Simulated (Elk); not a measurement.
**Several settings converged on TiAl (P4mm, 2 atoms in the cell)**

```xyz
2
Lattice="2.8441 0.0000 0.0000 0.0000 2.8441 0.0000 0.0000 0.0000 4.0903" Properties=species:S:1:pos:R:3 pbc="T T T"
Ti     0.0000     0.0000     0.0500
Al     1.4221     1.4221     2.0452
```

Base method: PBE, all-electron FP-LAPW, Elk's shipped species files, APW+lo basis with extra local orbitals (Elk 10.2.4).

Base settings: xctype = 20; rgkmax = 8; swidth = 0.00367493 Ha; ngridk = 5 5 4; gmaxvr = 14 1/bohr; nxlo = 2; lorbcnd = true; lmaxi = 3; maxscl = 100.

**Shifted k-point meshes**

In this ladder: vkloff = 0.5 0.5 0.5.

Only quantities that move along the ladder and can be compared are tabulated.

```csv
ngridk,free energy less the last step's (meV/atom)
2 2 2,804.18
3 3 3,66.56
5 5 3,-20.65
6 6 4,-4.70
8 8 6,-1.32
10 10 7,-0.02
12 12 9,0.49
15 15 11,0.17
20 20 14,0.00
```

Coarsest ngridk that holds the free energy within 2 meV/atom of the last step, with all finer ones: 8 8 6; the step before is off by 4.7 meV/atom.

**The k-point mesh at a smearing width of 0.3 eV**

In this ladder: swidth = 0.0110248 Ha.

Only quantities that move along the ladder and can be compared are tabulated.

| ngridk | free energy less the last step's (meV/atom) |
|---|---|
| 4 4 3 | 47.57 |
| 5 5 4 | 8.42 |
| 6 6 4 | -4.46 |
| 7 7 5 | -1.72 |
| 9 9 6 | 0.30 |
| 10 10 7 | -0.15 |
| 13 13 9 | 0.00 |
| 15 15 11 | 0.00 |
| 19 19 13 | 0.00 |

Coarsest ngridk that holds the free energy within 2 meV/atom of the last step, with all finer ones: 7 7 5; the step before is off by 4.5 meV/atom.

**The width of Methfessel-Paxton smearing**

In this ladder: ngridk = 8 8 7; stype = 1.

Narrow widths need finer meshes than wide ones, so the last steps can hold mesh noise.

Only quantities that move along the ladder and can be compared are tabulated; pressure and forces are left out, as mesh noise rules them at narrow widths.

| swidth | total energy (no entropy term) less the last step's (meV/atom) |
|---|---|
| 0.0367493 Ha | -16.37 |
| 0.0183747 Ha | 1.01 |
| 0.0110248 Ha | 1.10 |
| 0.00734986 Ha | 0.11 |
| 0.00367493 Ha | 0.21 |
| 0.00183747 Ha | 0.00 |

Widest swidth that holds the total energy (no entropy term) within 0.5 meV/atom of the last step, with all finer ones: 0.00734986 Ha; the step before is off by 1.1 meV/atom.

On the base run: the starting cell has typed, rounded lattice constants, without a prior relaxation at this level. Its lattice was rescaled by up to half a per cent. One atom was moved a little off its site on purpose. Spin polarisation is off. Values depend on the basis (sphere radii, cutoffs, local orbitals), which need not be converged. Without a gap this mesh is coarse (it stands for a supercell whose shortest vector is 14 Å).

Left out of this page: 2 runs of the series outside the window shown, repeating another row's setting, or not comparable.
